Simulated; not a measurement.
**Element substitutions in Rh2O3**

The parent structure is Rh$_{2}$O$_{3}$ in the corundum structure (space group R-3c, No. 167; a = 5.1089 Å, c = 13.8218 Å (hexagonal axes)).

Each row replaces one element on all its sites; cell and atoms are relaxed.

The values are results of an electronic-structure code, PBEsol, PAW, cutoff 420 eV, no spin-orbit coupling, not measurements.

Notes on the quantities. band gap: an upper bound: an edge found on the path is not a true extremum; the base alone.

| case | band gap | volume per atom |
|---|---|---|
| base | 0.63 eV | 10.41 Å³ |
| Rh → As | 2.79 eV | [?] |
| O → N | zero | 10.17 Å³ |
| Rh → Pb | zero | 16.11 Å³ |

Question: Complete the table.

Answer: 
- Rh → As, volume per atom: 13.86 Å³

With Pb present, leaving out spin-orbit coupling can change the band edges. Whether these cells are dynamically stable was not tested. As relaxed here, As2O3, Rh2N3 and Pb2O3 are hypothetical phases, not in the database extracts checked. The final runs are not spin-polarised. As2O3 changed shape or symmetry markedly on relaxing and may have left the parent's structure type.
